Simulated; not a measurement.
```yaml
crystal:
  lattice:
    - [3.44369, 0.00000, 0.00000]
    - [-1.72185, 2.98232, 0.00000]
    - [0.00000, 0.00000, 67.78206]
  atoms:
    - { symbol: Be, position: [0.00000, 0.00000, 0.00018] }
    - { symbol: S, position: [0.00000, 0.00000, 0.03146] }
    - { symbol: Be, position: [0.66667, 0.33333, 0.04189] }
    - { symbol: S, position: [0.66667, 0.33333, 0.07302] }
    - { symbol: Be, position: [0.33333, 0.66667, 0.08343] }
    - { symbol: S, position: [0.33333, 0.66667, 0.11457] }
    - { symbol: Be, position: [0.00000, 0.00000, 0.12498] }
    - { symbol: S, position: [0.00000, 0.00000, 0.15613] }
    - { symbol: Be, position: [0.66667, 0.33333, 0.16653] }
    - { symbol: S, position: [0.66667, 0.33333, 0.19767] }
    - { symbol: Be, position: [0.33333, 0.66667, 0.20814] }
    - { symbol: S, position: [0.33333, 0.66667, 0.23944] }
    - { symbol: Be, position: [0.66667, 0.33333, 0.24994] }
    - { symbol: S, position: [0.66667, 0.33333, 0.28122] }
    - { symbol: Be, position: [0.33333, 0.66667, 0.29173] }
    - { symbol: S, position: [0.33333, 0.66667, 0.32301] }
    - { symbol: Be, position: [0.66667, 0.33333, 0.33351] }
    - { symbol: S, position: [0.66667, 0.33333, 0.36479] }
    - { symbol: Be, position: [0.33333, 0.66667, 0.37522] }
    - { symbol: S, position: [0.33333, 0.66667, 0.40635] }
    - { symbol: Be, position: [0.00000, 0.00000, 0.41676] }
    - { symbol: S, position: [0.00000, 0.00000, 0.44791] }
    - { symbol: Be, position: [0.66667, 0.33333, 0.45831] }
    - { symbol: S, position: [0.66667, 0.33333, 0.48946] }
    - { symbol: Be, position: [0.33333, 0.66667, 0.49986] }
    - { symbol: S, position: [0.33333, 0.66667, 0.53100] }
    - { symbol: Be, position: [0.00000, 0.00000, 0.54148] }
    - { symbol: S, position: [0.00000, 0.00000, 0.57277] }
    - { symbol: Be, position: [0.33333, 0.66667, 0.58328] }
    - { symbol: S, position: [0.33333, 0.66667, 0.61455] }
    - { symbol: Be, position: [0.00000, 0.00000, 0.62506] }
    - { symbol: S, position: [0.00000, 0.00000, 0.65634] }
    - { symbol: Be, position: [0.33333, 0.66667, 0.66685] }
    - { symbol: S, position: [0.33333, 0.66667, 0.69812] }
    - { symbol: Be, position: [0.00000, 0.00000, 0.70856] }
    - { symbol: S, position: [0.00000, 0.00000, 0.73969] }
    - { symbol: Be, position: [0.66667, 0.33333, 0.75009] }
    - { symbol: S, position: [0.66667, 0.33333, 0.78124] }
    - { symbol: Be, position: [0.33333, 0.66667, 0.79164] }
    - { symbol: S, position: [0.33333, 0.66667, 0.82279] }
    - { symbol: Be, position: [0.00000, 0.00000, 0.83319] }
    - { symbol: S, position: [0.00000, 0.00000, 0.86434] }
    - { symbol: Be, position: [0.66667, 0.33333, 0.87481] }
    - { symbol: S, position: [0.66667, 0.33333, 0.90610] }
    - { symbol: Be, position: [0.00000, 0.00000, 0.91661] }
    - { symbol: S, position: [0.00000, 0.00000, 0.94789] }
    - { symbol: Be, position: [0.66667, 0.33333, 0.95840] }
    - { symbol: S, position: [0.66667, 0.33333, 0.98967] }
```

The numbers are results of PBE (plane waves to 420 eV, PAW), not measurements. Spin–orbit coupling is left out; PBE gaps are too small against experiment. Its k-point mesh 9×9×1, Fermi–Dirac width 0.01 eV.

Task: Which polytype is this, and how does it compare with the cubic form?

Result: BeS 24R (hcccchhh), stacking ACBACBCBCBACBABABACBACAC, hexagonality 50 %, space group R3m (a stacking that need not occur in nature); +3.0 meV/atom against 3C, layer spacing over a = 0.8201 (ideal 0.8165).
